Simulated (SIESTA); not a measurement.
# A self-consistent single point of GaN (P6_3mc, 12 atoms in the cell) with SIESTA

Method: LDA PW92, numerical atomic orbitals DZP, PseudoDojo LDA standard norm-conserving potentials (rewritten from UPF to PSML) (SIESTA).

Input as run:

```
# files in the folder: Ga.psml N.psml (PseudoDojo LDA standard)
SystemName  GaN
SystemLabel gan

NumberOfAtoms                12
NumberOfSpecies              2
%block ChemicalSpeciesLabel
  1 31 Ga
  2 7 N
%endblock ChemicalSpeciesLabel
LatticeConstant              1.0 Bohr
%block LatticeVectors
     6.161778952    0.000000000    0.000000000
    -3.080890421    5.336257764    0.000000000
     0.000000000    0.000000000   30.235597207
%endblock LatticeVectors
AtomicCoordinatesFormat      ScaledCartesian
%block AtomicCoordinatesAndAtomicSpecies
     0.000000000    0.000000000    0.000000000  1
     0.000000000    0.000000000   15.117798604  1
     3.080892242    1.778750809   25.193811373  1
    -0.000003711    3.557506954   10.076012769  1
     3.080892242    1.778750809    5.034226935  1
    -0.000003711    3.557506954   20.152025538  1
     0.000000000    0.000000000   26.444053317  2
     0.000000000    0.000000000   11.326254714  2
     3.080892242    1.778750809   21.402267483  2
    -0.000003711    3.557506954    6.284468879  2
     3.080892242    1.778750809    1.254777284  2
    -0.000003711    3.557506954   16.372575888  2
%endblock AtomicCoordinatesAndAtomicSpecies

XC.functional                LDA
XC.authors                   PW92
PAO.BasisSize                DZP
PAO.EnergyShift              0.01 Ry
MeshCutoff                   300 Ry
%block kgrid.MonkhorstPack
    8   0   0  0.0
    0   8   0  0.0
    0   0   2  0.0
%endblock kgrid.MonkhorstPack
OccupationFunction           FD
ElectronicTemperature        100.0 meV

MaxSCFIterations             150
SCF.Mixer.Method             Pulay
SCF.Mixer.Weight             0.25
SCF.Mixer.History            6
SCF.DM.Tolerance             1.0E-04
Diag.ParallelOverK           true
WriteForces                  true
```

The program printed (abridged):

```
reinit: Reading from file input.fdf

reinit: System Name: GaN
reinit: System Label: gan

coor:   Atomic-coordinates input format  =     Cartesian coordinates
coor:                                          (in units of alat)

siesta: Atomic coordinates (Bohr) and species
siesta:      0.00000   0.00000   0.00000  1        1
siesta:      0.00000   0.00000  15.11780  1        2
siesta:      3.08089   1.77875  25.19381  1        3
siesta:     -0.00000   3.55751  10.07601  1        4
siesta:      3.08089   1.77875   5.03423  1        5
siesta:     -0.00000   3.55751  20.15203  1        6
siesta:      0.00000   0.00000  26.44405  2        7
siesta:      0.00000   0.00000  11.32625  2        8
siesta:      3.08089   1.77875  21.40227  2        9
siesta:     -0.00000   3.55751   6.28447  2       10
siesta:      3.08089   1.77875   1.25478  2       11
siesta:     -0.00000   3.55751  16.37258  2       12

siesta: System type = bulk

initatomlists: Number of atoms, orbitals, and projectors:     12   186   156

siesta: ******************** Simulation parameters ****************************
redata: Spin configuration                          = none
redata: Time-Reversal Symmetry                      = T
redata: Number of Atomic Species                    =        2
redata: Mesh Cutoff                                 =   300.0000 Ry
redata: Net charge of the system                    =     0.0000 |e|
redata: Min. number of SCF Iter                     =        0
redata: Max. number of SCF Iter                     =      150
redata: SCF convergence failure will abort job
redata: SCF mix quantity                            = Hamiltonian
redata: Mix DM or H after convergence               =   F
redata: Recompute H after scf cycle                 =   F
redata: Mix DM in first SCF step                    =   T
redata: No kicks to SCF
redata: DM Mixing Weight for Kicks                  =     0.5000
   [... lines left out ...]
diag: Parallel distribution                         =     1 x     1
diag: Used triangular part                          = Lower
diag: Absolute tolerance                            =  0.100E-15
diag: Orthogonalization factor                      =  0.100E-05
diag: Memory factor                                 =  1.0000

superc: Internal auxiliary supercell:     7 x     7 x     3  =     147
superc: Number of atoms, orbitals, and projectors:   1764  27342  22932

                        Single-point calculation

superc: Internal auxiliary supercell:     7 x     7 x     3  =     147
superc: Number of atoms, orbitals, and projectors:   1764  27342  22932

outcell: Unit cell vectors (Ang):
        3.260673    0.000000    0.000000
       -1.630337    2.823826    0.000000
        0.000000    0.000000   15.999989

outcell: Cell vector modules (Ang)   :    3.260673    3.260674   15.999989
outcell: Cell angles (23,13,12) (deg):     90.0000     90.0000    120.0000
outcell: Cell volume (Ang**3)        :    147.3211
new_DM -- step:     1
Initializing Density Matrix...

Attempting to read DM from file... Failed...
DM filled with atomic data:

InitMesh: MESH = 30 x 30 x 180 = 162000
InitMesh: Mesh cutoff (required, used) =   300.000   311.938 Ry

stepf: Fermi-Dirac step function
        iscf     Eharris(eV)        E_KS(eV)     FreeEng(eV)     dDmax    Ef(eV) dHmax(eV)
   scf:    1   -14115.596501   -14146.383969   -14146.383970  1.550681 -6.018829  7.366999
   scf:    2   -14166.356454   -14158.875626   -14158.875652  0.068782 -5.183121  2.520373
   scf:    3   -14160.214004   -14159.816444   -14159.816516  0.039867 -4.956448  1.075106
   scf:    4   -14159.959485   -14159.897071   -14159.897144  0.042481 -5.055789  0.036387
   scf:    5   -14159.897337   -14159.897229   -14159.897303  0.001603 -5.053136  0.014364
   scf:    6   -14159.897380   -14159.897307   -14159.897383  0.002836 -5.049961  0.003380
   scf:    7   -14159.897315   -14159.897311   -14159.897387  0.000576 -5.049331  0.000799
   scf:    8   -14159.897311   -14159.897311   -14159.897388  0.000169 -5.049152  0.000093
   scf:    9   -14159.897311   -14159.897311   -14159.897388  0.000005 -5.049157  0.000065
SCF Convergence by DM+H criterion
max |DM_out - DM_in|         :     0.0000054826
max |H_out - H_in|      (eV) :     0.0000652173
SCF cycle converged after 9 iterations

Using DM_out to compute the final energy and forces

siesta: E_KS(eV) =           -14159.8973

siesta: E_KS - E_eggbox =    -14159.8973

siesta: Atomic forces (eV/Ang):
     1    0.000015   -0.000010   -0.086116
     2   -0.000015    0.000010   -0.086116
     3   -0.000015    0.000009    0.014816
     4    0.000015   -0.000009    0.014816
     5   -0.000032    0.000017    0.003250
     6    0.000032   -0.000017    0.003250
     7    0.000015   -0.000010    0.032768
     8   -0.000015    0.000010    0.032768
     9   -0.000033    0.000018    0.059406
    10    0.000033   -0.000018    0.059406
    11   -0.000016    0.000010   -0.017946
    12    0.000016   -0.000010   -0.017946
   Tot    0.000000    0.000000    0.012357
   Max    0.086116
   Res    0.026427    sqrt( Sum f_i^2 / 3N )
   Max    0.086116    constrained

Stress tensor Voigt[x,y,z,yz,xz,xy] (kbar):      138.66      138.66      146.52        0.00        0.00       -0.00
(Free)E + p*V (eV/cell)   -14172.8882
Target enthalpy (eV/cell)   -14159.8974

siesta: Program's energy decomposition (eV):
siesta: Ebs     =     -1733.760970
siesta: Eions   =     16255.086577
siesta: Ena     =       923.642122
siesta: Ekin    =     11362.177643
siesta: Enl     =     -6381.089958
siesta: Eso     =         0.000000
siesta: Edftu   =         0.000000
siesta: DEna    =        37.083625
siesta: DUscf   =         4.790041
siesta: DUext   =         0.000000
siesta: Ex      =     -3546.070105
siesta: Ec      =      -305.344102
siesta: Exc     =     -3851.414207
siesta: Eharris =    -14159.897311
siesta: Etot    =    -14159.897311
siesta: FreeEng =    -14159.897388

siesta: Atomic forces (eV/Ang):
siesta:      1    0.000015   -0.000010   -0.086116
siesta:      2   -0.000015    0.000010   -0.086116
siesta:      3   -0.000015    0.000009    0.014816
siesta:      4    0.000015   -0.000009    0.014816
siesta:      5   -0.000032    0.000017    0.003250
siesta:      6    0.000032   -0.000017    0.003250
siesta:      7    0.000015   -0.000010    0.032768
siesta:      8   -0.000015    0.000010    0.032768
siesta:      9   -0.000033    0.000018    0.059406
siesta:     10    0.000033   -0.000018    0.059406
siesta:     11   -0.000016    0.000010   -0.017946
siesta:     12    0.000016   -0.000010   -0.017946
siesta: ----------------------------------------
siesta:    Tot    0.000000    0.000000    0.012357

siesta: Stress tensor (static) (eV/Ang**3):
siesta:     0.086545   -0.000000    0.000000
siesta:    -0.000000    0.086545    0.000000
siesta:     0.000000    0.000000    0.091452

siesta: Cell volume =        147.321070 Ang**3

siesta: Pressure (static):
siesta:                Solid            Molecule  Units
siesta:          -0.00096041         -0.00098264  Ry/Bohr**3
siesta:          -0.08818034         -0.09022161  eV/Ang**3
siesta:        -141.28047512       -144.55095403  kBar
```

The run converged in 9 iterations.

The starting cell was generated: these elements placed on a structure prototype, without a prior relaxation; it need not be a known phase or ordering of this composition. Its lattice was rescaled by a random factor within 2.5 % of one. Values carry the incompleteness of an atom-centred basis. With a pressure of about -14 GPa the cell is away from its equilibrium volume at this level.

Cost on one core of a shared machine: roughly 50 s.
